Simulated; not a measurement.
Structures of equal composition on the (111) surface of fcc Pd: a pseudomorphic layer of Os in the host's stacking; a pseudomorphic layer of Os in the other hollow. The slabs share one bottom face, and each structure is named by its start. These are constructed structures in small cells; real faces may alloy, dewet or reconstruct in larger ones, and not all known structures of the face are among them. Slabs of six Pd layers under the one Os layer, Fermi-Dirac smearing of 0.1 eV. Bottom of the slabs: a bare face, its two planes held. Relaxed from the named starts with such symmetry as they have, on meshes of like density; energies extrapolated to zero smearing; no spin-orbit coupling, no U. Spin-polarised runs, if any, are marked in brackets, and their order is one that fits the cell; the others ran without spin.

All values below come from PBE (plane waves to 420 eV, PAW).

Put the candidates in order of energy per 1x1 cell, lowest first, for PBE.

a pseudomorphic layer of Os in the host's stacking (0.000 eV), a pseudomorphic layer of Os in the other hollow (0.064 eV)
